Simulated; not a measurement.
We consider fluorite LaH₂, described by r²SCAN (plane waves, PAW).

Numerical settings: plane-wave cutoff 560 eV, 18×18×18 k mesh, Fermi–Dirac smearing 0.05 eV, scalar-relativistic PAW data made under PBE.

Cell (relaxed at this level):

```yaml
crystal:
  lattice:
    - [0.00000, 2.83329, 2.83329]
    - [2.83329, 0.00000, 2.83329]
    - [2.83329, 2.83329, 0.00000]
  atoms:
    - { symbol: H, position: [0.25000, 0.25000, 0.25000] }
    - { symbol: H, position: [0.75000, 0.75000, 0.75000] }
    - { symbol: La, position: [0.00000, 0.00000, 0.00000] }
```

Question: Predict the bulk modulus B0.

Answer: 
bulk modulus B0: 64.2 GPa

The run finds no gap.

Note: the bulk modulus is −V dP/dV from two relaxed cells at ±2 % in volume; the relaxation could not lower the start's symmetry, so the cell can be a saddle point above a distorted one.

Spin–orbit coupling is not included; it can open a gap where bands touch, and shift volumes and moduli.

It cost about 60 core-seconds (a rough figure) of CPU time.
